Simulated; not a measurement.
Consider HfO2 (space group P4_2/nmc, No. 137).

```xyz
6
Lattice="3.5671 0.0000 0.0000 0.0000 3.5671 0.0000 0.0000 0.0000 5.1660" Properties=species:S:1:pos:R:3 pbc="T T T"
Hf     0.0000     0.0000     0.0000
Hf     1.7835     1.7835     2.5830
O      0.0000     1.7835     1.0337
O      0.0000     1.7835     3.6167
O      1.7835     0.0000     1.5493
O      1.7835     0.0000     4.1323
```

The other end (x = 1) is ZrO2 (space group P4_2/nmc, No. 137): 11.09 Å³/atom, gap 4.00 eV; this end may not be an ambient phase.

All numbers come from an electronic-structure code, PBEsol, PAW, cutoff 420 eV, spin-orbit coupling left out.

Base values:

| Property | Result |
|---|---|
| Band gap | 4.57 eV |

Modification: Zr replaces 25.0 % of the Hf, ordered in a cell of 12 atoms (starting symmetry Amm2) and fully relaxed.

Starting cell:

```xyz
12
Lattice="-3.5706 0.0000 0.0000 0.0000 -3.5706 -5.1711 0.0000 -3.5706 5.1711" Properties=species:S:1:pos:R:3 pbc="T T T"
Zr     0.0000     0.0000     0.0000
Hf     0.0000    -3.5706     0.0000
Hf    -1.7853    -1.7853    -2.5856
Hf    -1.7853    -1.7853     2.5856
O      0.0000    -5.3559     1.0347
O      0.0000    -1.7853     1.0347
O      0.0000    -1.7853    -1.5508
O      0.0000    -5.3559    -1.5508
O     -1.7853    -3.5706    -3.6203
O     -1.7853    -3.5706     1.5508
O     -1.7853    -3.5706    -1.0347
O     -1.7853    -3.5706     4.1364
```

### Question
What happens to the band gap?

### Answer
The band gap drops by 0.21 eV to 4.36 eV.

### Question
What happens to the deviation of the volume from the linear?

### Answer
The deviation of the volume from the linear (Vegard-type) interpolation comes out as 0.0 %.

### Question
Estimate the effect on the gap character.

### Answer
The gap character (in this cell's own zone, which can be folded) amounts to indirect, Z → Γ.

Each cell is one ordered arrangement of few atoms, which overstates ordering effects compared with a random alloy. Spin-orbit coupling, missing from the scalar runs, can matter with Hf. Stability against distortions was not tested. This is not the structure that HfO2 has at room temperature and ambient pressure. This is not the structure that ZrO2 has at room temperature and ambient pressure. k-point labels follow each cell's own Brillouin zone.
